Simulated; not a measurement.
Amorphous cells of 8 compositions: the gap between the highest filled and lowest empty level at the zone centre, by PBE and by a single point of r2SCAN on the same geometry (PBE, scalar-relativistic without spin-orbit coupling (plane waves to 420 eV, PAW); r2SCAN at 500 eV). The networks come from melt-quench runs on the CHGNet potential at compositions and starting densities chosen by hand, with anions pushed apart in the CHGNet dynamics, and DFT then relaxed them. The cells are small and were quenched far faster than real films, so single cells scatter. Defect or tail levels can set these gaps. The rows are the first to finish with both values and no moments.

```tsv
cell	PBE gap x (eV)	r2SCAN gap y (eV)
A (Al32O47, 2.81 g/cm3)	2.04	2.26
B (Al40O60, 3.07 g/cm3)	3.13	3.72
C (Al45O72H9, 3.27 g/cm3)	3.57	4.23
D (Si15Al24O66, 2.66 g/cm3)	3.63	4.24
E (Si30B6O69, 2.18 g/cm3)	4.08	4.73
F (Si16Al8O44, 2.82 g/cm3)	4.42	5.05
G (Si18B6O45, 2.29 g/cm3)	5.52	withheld
H (B24O36, 1.90 g/cm3)	5.83	6.39
```

Task: Fit a straight line through the 7 full rows and predict the withheld value for G (Si18B6O45, 2.29 g/cm3).

Result: Means: x = 3.814, y = 4.374. Slope = Σ(Δx Δy) / Σ(Δx²) = 8.826 / 8.211 = 1.07; the r.m.s. residual is 0.117. Prediction: 4.374 + 1.07 × (5.52 − 3.814) = 6.21. The run gave 6.19, 0.02 below the line.
